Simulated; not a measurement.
Functionals compared on the unreconstructed (001) surface of TiAl3 (top plane 2 Al), in the program (plane waves, PAW). The structure was relaxed with PBE; the other rows are single points on it. Cutoff 420 eV (500 eV for r2SCAN).

Model: 40-atom slab, 8.4 Å thick at the start (thin: gaps and levels are the slab's own), 4x4x1 mesh, Fermi-Dirac 0.1 eV, dipole correction, 16 atoms held, the rest relaxed; start symmetry kept, larger cells not searched; no spin, no spin-orbit, no U.

```csv
functional,work function of the top face (eV),rough cost of the single point
PBE,4.26,–
RPBE,___,roughly 50 core-seconds
r2SCAN,4.28,roughly 2.2 core-minutes
```

Question: Some entries are withheld; supply them.

Answer: 
- RPBE, work function of the top face (eV): 4.17

The program is a first-principles code.
